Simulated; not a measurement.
Worked calculations on one periodic cell of amorphous hafnium silicate (Hf₉Si₂₁O₆₀): Hf9Si21O60, 90 atoms, volume 1214.6 Å³, made by a melt-quench on the CHGNet potential and relaxed with DFT. O atoms were pushed apart under 1.9 Å during the dynamics, to hinder bonds among them. It is a model cell: composition and starting density were chosen by hand, and all elements were melted together. Method: PBE, scalar-relativistic without spin-orbit coupling (plane waves to 420 eV, PAW). Sampling: a 2×2×2 Γ-centred mesh; Fermi-Dirac width 0.02 eV; no spin polarisation. Its volume was held where the quench left it, its shape was held as a cube, and it stands at a mean pressure of 1.2 GPa with stress components up to 2.3 GPa; the relaxation ran on the zone centre alone. Its density is the set one, 4.315 g/cm³. The cell is small and was quenched far faster than a real film, so it is one sample of the glass.

Question: Count formal charges (Hf +4, Si +4, O -2). What does the count lead one to expect at the Fermi level, and what does the calculation give?

Answer: 9 × (+4) + 21 × (+4) + 60 × (-2) = 0. The charges balance, so the anion-derived valence states can be full and a gap can open. On this mesh the highest filled and lowest empty level lie 4.21 eV apart, the PBE gap of this cell, with a localised state at one edge or both.

The cell was scaled and its atoms relaxed again at each volume (the zone centre alone): 1178.1 Å³, 3.28 GPa; 1214.6 Å³, 1.24 GPa; 1251.0 Å³, -0.60 GPa.

Question: Estimate the bulk modulus over this range from B = −dP/d ln V.

Answer: Between the ends: −(-0.60 − 3.28) / ln(1251.0/1178.1) = 65 GPa, a mean over the range at 0 K with the atoms relaxed.
